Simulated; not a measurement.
Start of a relaxation of Ga(P,As) alloy cell Ga2AsP (wurtzite start), prepared with a machine-learned potential:

```
CELL_PARAMETERS angstrom
      7.92833     0.00000     0.00000
      0.00000     6.85697     0.00000
      0.00000     0.00000     6.51612
ATOMIC_POSITIONS crystal
  Ga 0.99010 0.34140 0.00867
  Ga 0.51042 0.32344 0.99364
  Ga 0.23958 0.82344 0.99364
  Ga 0.75990 0.84140 0.00867
  Ga 0.23958 0.17656 0.49364
  Ga 0.75990 0.15860 0.50867
  Ga 0.51042 0.67656 0.49364
  Ga 0.99010 0.65860 0.50867
  P  0.99330 0.33624 0.37432
  As 0.50643 0.33055 0.37538
  As 0.24357 0.83055 0.37538
  P  0.75670 0.83624 0.37432
  As 0.24357 0.16945 0.87538
  P  0.75670 0.16376 0.87432
  As 0.50643 0.66945 0.87538
  P  0.99330 0.66376 0.87432
```

Level of theory: PBE (plane waves to 420 eV, PAW). Scalar-relativistic, without spin–orbit coupling. Its k-point mesh 3×4×4, Fermi–Dirac width 0.01 eV.

Held fixed: nothing of the cell; free forces relaxed under 0.03 eV/Å.

Q: What does it relax into, and how much energy is released?

A: The energy falls by 0.032 eV, and the end has space group Pca2_1, which the start had and the run cannot lower.

```
CELL_PARAMETERS angstrom
      7.93709     0.00000     0.00000
      0.00000     6.85973     0.00000
      0.00000     0.00000     6.52653
ATOMIC_POSITIONS crystal
  Ga 0.99287 0.33925 0.00722
  Ga 0.50757 0.32652 0.99450
  Ga 0.24243 0.82652 0.99450
  Ga 0.75713 0.83925 0.00722
  Ga 0.24243 0.17348 0.49450
  Ga 0.75713 0.16075 0.50722
  Ga 0.50757 0.67348 0.49450
  Ga 0.99287 0.66075 0.50722
  P  0.99494 0.33525 0.37601
  As 0.50444 0.33176 0.37426
  As 0.24556 0.83176 0.37426
  P  0.75506 0.83525 0.37601
  As 0.24556 0.16824 0.87426
  P  0.75506 0.16475 0.87601
  As 0.50444 0.66824 0.87426
  P  0.99494 0.66475 0.87601
```
